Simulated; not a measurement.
Base system: PbTe in the rock salt structure (space group Fm-3m, No. 225; a = 6.442 Å).

The change: a negative pressure, −2 GPa.

Levels (PAW): PBEsol (420 eV, no spin-orbit coupling); r2SCAN (500 eV, scalar-relativistic without spin-orbit coupling).

The geometry is relaxed with PBEsol.

* **PBEsol hole mass**: 0.088, 0.088, 0.45 mₑ (at L)
* **PBEsol band gap**: 0.75 eV
* **PBEsol electron mass**: 0.10, 0.10, 0.29 mₑ (at L)

Q: Predict the hole mass, band gap and electron mass from r2SCAN.

A: The hole mass (principal values) changes from 0.088, 0.088, 0.45 mₑ (at L) to 0.090, 0.090, 0.58 mₑ (at L); the band gap rises by 0.357 eV to 1.10 eV; the electron mass (principal values) becomes 0.12, 0.12, 0.34 mₑ (at L) (PBEsol: 0.10, 0.10, 0.29 mₑ (at L)).

Single points use the geometry relaxed with PBEsol. Their cutoffs differ, which shifts pressures a little. Spin-orbit coupling, missing from the scalar runs, can matter with Pb and Te. Load acts through the strain it causes; cell and atoms are relaxed under it. Masses are band curvatures over ±0.01 Å⁻¹ around the edge. Stability against distortions was not tested.
